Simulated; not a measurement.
## Cu: response to strain

Take Cu in the fcc (Cu type) structure (space group Fm-3m, No. 225; relaxed with 0.1 eV smearing) as the base.

```yaml
crystal:
  lattice:
    - [0.00000, 1.81494, 1.81494]
    - [1.81494, 0.00000, 1.81494]
    - [1.81494, 1.81494, 0.00000]
  atoms:
    - { symbol: Cu, position: [0.00000, 0.00000, 0.00000] }
```

Cartesian axes are those of the cell as printed.

Strains are applied to the cell and any free atomic positions relax; under biaxial strain the out-of-plane vector relaxes too.

Level of theory: plane-wave PAW DFT at the PBE level (unnamed code 420 eV), without spin-orbit coupling.

Notes on the quantities. energy relative to the base: free energy F; in-plane stress: mean in-plane stress (compression positive).

| case | out-of-plane strain | energy relative to the base | in-plane stress |
|---|---|---|---|
| base | – | 0 meV/atom | – |
| biaxial strain −2.50 %, plane normal [111], relaxed out of plane | +1.80 % | +14 meV/atom | +8.0 GPa |
| biaxial strain −2.08 %, plane normal [111], relaxed out of plane | +1.50 % | +9.6 meV/atom | +6.5 GPa |
| biaxial strain −1.67 %, plane normal [111], relaxed out of plane | +1.21 % | +6.0 meV/atom | +5.1 GPa |
| biaxial strain −1.25 %, plane normal [111], relaxed out of plane | +0.90 % | +3.3 meV/atom | +3.7 GPa |
| biaxial strain −0.83 %, plane normal [111], relaxed out of plane | +0.60 % | +1.4 meV/atom | +2.4 GPa |
| biaxial strain −0.42 %, plane normal [111], relaxed out of plane | +0.31 % | +0.4 meV/atom | +1.2 GPa |
| biaxial strain +0.42 %, plane normal [111], relaxed out of plane | -0.31 % | +0.3 meV/atom | -1.1 GPa |
| biaxial strain +0.83 %, plane normal [111], relaxed out of plane | -0.61 % | +1.3 meV/atom | -2.1 GPa |
| biaxial strain +1.25 %, plane normal [111], relaxed out of plane | [?] | [?] | [?] |

Problem. Fill in the withheld entries from the trend.

Solution. 
- biaxial strain +1.25 %, plane normal [111], relaxed out of plane, out-of-plane strain: -0.91 %
- biaxial strain +1.25 %, plane normal [111], relaxed out of plane, energy relative to the base: +3.0 meV/atom
- biaxial strain +1.25 %, plane normal [111], relaxed out of plane, in-plane stress: -3.1 GPa

Stability against distortions was not tested. The final runs are not spin-polarised.
